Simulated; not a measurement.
**Response to strain in LaWN3**

Consider LaWN3 (space group P4mm, No. 99; a = 3.9345 Å, c = 4.1355 Å; a cell from a computed database, its experimental status unchecked). Axes: x, y, z lie along a, b, c of the conventional cell.

Strains are applied to the cell and any free atomic positions relax.

Method: DFT with PBEsol, PAW potentials and a 420 eV plane-wave cutoff, no spin-orbit coupling.

Notes on the quantities. energy relative to the base: free energy F; pressure: mean of the normal stresses, compression positive.

| case | volume per atom | energy relative to the base | largest internal atomic displacement | pressure |
|---|---|---|---|---|
| base | 12.80 Å³ | 0 meV/atom | – | 0.0 GPa |
| uniaxial strain ε_yy = −2.10 % | 12.53 Å³ | +6.9 meV/atom | 0.037 Å | 5.0 GPa |
| uniaxial strain ε_yy = +5.47 % | 13.50 Å³ | +40 meV/atom | 0.062 Å | -9.6 GPa |
| tensor shear ε_yz = −2.26 % | 12.80 Å³ | +3.7 meV/atom | 0.103 Å | 0.8 GPa |

Without a gap, meshes like the base's 12×12×11 leave anisotropic stresses uncertain by several tenths of a GPa, and small strain energies with them. Stability against distortions was not tested. The final runs are not spin-polarised.
